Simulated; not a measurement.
This concerns the energy of the reaction as written. Reaction: cell B → cell A. The sign is products less reactants.

Cell A: a sheet of composition K2, 2 atoms, hexagonal cell of 4.66 Å (18.8 Å²), symmetry P-3m1, 3.8 Å thick under 14 Å of vacuum, in-plane vectors relaxed; planes from bottom to top: K × 2; a model cell; spin state with PBE: run without spin, k-point mesh 12×12×1.
```yaml
crystal:
  lattice:
    - [4.65690, 0.00000, 0.00000]
    - [-2.32845, 4.03300, 0.00000]
    - [0.00000, 0.00000, 17.46771]
  atoms:
    - { symbol: K, position: [0.33333, 0.66667, 0.60891] }
    - { symbol: K, position: [0.66667, 0.33333, 0.39109] }
```

Cell B: a sheet of composition K2, 2 atoms, hexagonal cell of 7.26 Å (45.7 Å²), symmetry P6/mmm, 0.0 Å thick under 16 Å of vacuum, in-plane vectors relaxed; planes from bottom to top: K2, all atoms in one plane; a model cell; spin state with PBE: run without spin, k-point mesh 12×12×1.
```
CELL_PARAMETERS angstrom
      7.26329     0.00000     0.00000
     -3.63164     6.29019     0.00000
      0.00000     0.00000    16.00000
ATOMIC_POSITIONS crystal
  K  0.33333 0.66667 0.50000
  K  0.66667 0.33333 0.50000
```

Plane-wave PAW calculations with the program, its default PAW set, cutoff 420 eV, 500 eV for r2SCAN. The structures are at rest with PBE; other levels are single points on them. Neutral cells; Fermi-Dirac smearing of at most 0.10 eV in the solids, energies taken to zero width. The lattices are those relaxed with PBE, so at other levels the solids can be strained, which adds to the spread. A dispersion term (D3(BJ), or D4 for r2SCAN) was computed beside these levels and is taken off wherever the name lacks it. No zero-point or thermal terms. The cells' k-point meshes differ in density, so the last digit is unsettled. Cell A has symmetry P-3m1 and got no random move, so less symmetric positions, which may lie lower, weren't tried. Cell B has symmetry P6/mmm and got no random move, so less symmetric positions, which may lie lower, weren't tried.

### Question
What value does r2SCAN give?

### Answer
-0.66 eV, for cell B → cell A.

### Question
How does the value move with the functional?

### Answer
```tsv
Level	value (eV)	less r2SCAN
PBE	-0.56	0.10
```

Both levels put cell A lower, r2SCAN by 0.10 eV more than PBE.
